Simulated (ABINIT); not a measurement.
Short convergence ladders for Be (P6_3/mmc, 2 atoms in the cell)

```
CELL_PARAMETERS angstrom
      1.13928    -1.97328     0.00000
      1.13928     1.97328     0.00000
      0.00000     0.00000     3.56210
ATOMIC_POSITIONS crystal
  Be 0.33333 0.66667 0.25000
  Be 0.66667 0.33333 0.75000
```

Base method: PBE, norm-conserving pseudopotentials (PseudoDojo nc-sr-05 PBE standard) (plane waves; ABINIT).

Base settings: pseudos = [Be.upf]; ecut = 44 Ha; occopt = 3; tsmear = 0.00367493 Ha; ngkpt = 8 8 5; nshiftk = 1; shiftk = 0 0 0; potentials = PseudoDojo nc-sr-05 PBE standard; nband = 9; kptopt = 1.

Core times come from one kind of shared machine, to one figure; runs under 30 s give none.

**Zone-centre phonons against the cutoff**

In this ladder: tolvrs = default; prtwf = default; prtden = default; istwfk = *1; tolvrs1 = 1e-16; ndtset = 2; prtwf1 = 1; getwfk2 = 1; kptopt2 = 2.

The mesh stays at the base's, so the ladder's end is converged at best in this setting alone.

Frequencies are those of the unrelaxed cell, without the LO-TO term of polar crystals.

Only quantities that move along the ladder and can be compared are tabulated.

```csv
ecut,highest zone-centre frequency (cm⁻¹),core time / last (rough)
22 Ha,745.2,–
26 Ha,693.6,–
31 Ha,709.5,0.8
37 Ha,699.9,0.6
44 Ha,701.9,1
66 Ha,700.5,1
```

Coarsest ecut that holds the highest zone-centre frequency within 10 cm⁻¹ of the last step, with all finer ones: 26 Ha; the step before is off by 45 cm⁻¹.

**Zone-centre phonons against the SCF threshold**

In this ladder: tolvrs = default; prtwf = default; prtden = default; istwfk = *1; ndtset = 2; prtwf1 = 1; getwfk2 = 1; kptopt2 = 2; nqpt2 = 1.

The mesh stays at the base's, so the ladder's end is converged at best in this setting alone.

Frequencies are those of the unrelaxed cell, without the LO-TO term of polar crystals.

Only quantities that move along the ladder and can be compared are tabulated.

| toldfe1 | highest zone-centre frequency (cm⁻¹) | core time / last (rough) |
|---|---|---|
| 3.7e-05 Ha | 700.7 | 1 |
| 3.7e-07 Ha | 701.9 | 0.8 |
| 3.7e-09 Ha | 703.1 | 0.8 |
| 3.7e-11 Ha | 701.6 | 1 |
| 3.7e-13 Ha | 701.2 | 1 |

The frequencies scatter between 700.7 and 703.1 cm⁻¹ without a steady trend, so this ladder singles out no threshold: even the loosest one lies within 1 cm⁻¹ of the last step.

**The force threshold of a relaxation**

On Be (P-3m1, 2 atoms in the cell): one atom moved by 0.15 angstrom.

In this ladder: kptopt = 2; ionmov = 2; ntime = 40.

The mesh stays at the base's, so the ladder's end is converged at best in this setting alone.

Only quantities that move along the ladder and can be compared are tabulated.

```csv
tolmxf,free energy less the last step's (meV/atom),largest force left (eV/Å),relaxation steps,core time / last (rough)
0.00389 Ha/bohr,0.09,0.0535,3,1
0.000972 Ha/bohr,0.00,0.0011,4,1
0.000389 Ha/bohr,0.00,0.0011,4,1
9.72e-05 Ha/bohr,0.00,0.0011,4,1
```

Coarsest tolmxf that holds the free energy within 0.05 meV/atom of the last step, with all finer ones: 0.000972 Ha/bohr; the step before is off by 0.09 meV/atom.

Coarsest tolmxf that holds the largest force left within 0.01 eV/Å of the last step, with all finer ones: 0.000972 Ha/bohr; the step before is off by 0.052 eV/Å.

On the base run: the starting cell has typed, rounded lattice constants, without a prior relaxation at this level. Its lattice was rescaled by up to half a per cent. Without a gap this mesh is coarse (it stands for a supercell whose shortest vector is 18 Å).
